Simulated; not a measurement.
A junction of MgSe and AgCl (rock salt type) with the (001) plane, the lattice of BaO, plain interfaces has a valence offset of -1.00 eV and a conduction offset of -1.13 eV (AgCl less MgSe; cell of 6/6 layers).

Plane-wave PAW runs of the program at 420 eV without spin–orbit coupling: superlattices relaxed at PBE give the line-up of the potential, and HSE06 the edges of the strained bulks, on coarser meshes and at the points of PBE's edges. Conduction edges are the lowest valleys, and lattices are PBE's, which mostly lie over measured ones. Materials are held in the type named, stable or not, and perovskites are cubic and untilted by symmetry.

The pair is picked from cases where an offset moves by 0.05 eV or more; larger jumps than 0.2 eV per 1 % of strain, or 0.6 eV, are left out as doubtful line-ups.

Problem. How do they change on going to the lattice of MgSe, all else kept?

Solution. The valence offset moves by +0.19 eV to -0.81 eV, and the conduction offset stays within 0.05 eV, at -1.16 eV.
